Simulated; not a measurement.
Consider Mo in the bcc (W type) structure (space group Im-3m, No. 229; relaxed with 0.1 eV smearing).

```
Mo
1.0
   -1.57562     1.57562     1.57562
    1.57562    -1.57562     1.57562
    1.57562     1.57562    -1.57562
Mo
1
Cartesian
  0.00000   0.00000   0.00000
```

Cartesian axes are those of the cell as printed.

Method: r2SCAN/PAW, no SOC, earlier PAW set.

Before the change:

The pressure is 0.0 GPa and the shortest interatomic distance is 2.729 Å.

One thing is altered: the cell is stretched by 1.06 % along x with no lateral relaxation; the single atom of the cell stays on its site by symmetry.

Task: How does this affect the pressure?

Result: The pressure (mean of the normal stresses, compression positive) goes from zero to -2.8 GPa.

Task: Estimate the effect on the energy relative to the base.

Result: The energy grows by 2.6 meV/atom.

Stability against distortions was not tested. The final runs are not spin-polarised.
